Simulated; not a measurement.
# Effect of isotropic strain −2.81 % on KNbO3

Consider KNbO3 (space group P4mm, No. 99; a = 3.993 Å, c = 4.223 Å).

It is then changed as follows: every lattice vector is shortened by 2.81 %; the atoms relax in the strained cell.

Calculations: unnamed code, PBE, PAW, cutoff 420 eV, no SOC. k-mesh 8×8×8 (Γ-centred); smearing 0.05 eV (Fermi–Dirac).

The volume per atom drops by 1.10 Å³, from 13.46 Å³ to 12.36 Å³ and the space group is still P4mm (No. 99). The shortest interatomic distance rises by 0.015 Å, from 1.834 Å to 1.849 Å and the energy goes up by 43 meV/atom. The pressure (mean of the normal stresses, compression positive) goes from zero to 13.63 GPa and the band gap grows by 0.147 eV (1.60 eV → 1.74 eV) (an upper bound: an edge found on the path is not a true extremum; the base alone).

Final structure:

```
KNbO3
1.0
    3.88048     0.00000     0.00000
    0.00000     3.88048     0.00000
    0.00000     0.00000     4.10408
Nb K O
1 1 3
Direct
  0.50000   0.50000   0.45629
  0.00000   0.00000   0.93651
  0.50000   0.50000   0.90680
  0.50000   0.00000   0.40320
  0.00000   0.50000   0.40320
```

Cost of the whole job for the changed cell (relaxation, final SCF and bands): very roughly 50 core-seconds.

Whether these cells are dynamically stable was not tested. This is not the structure that KNbO3 has at room temperature and ambient pressure.
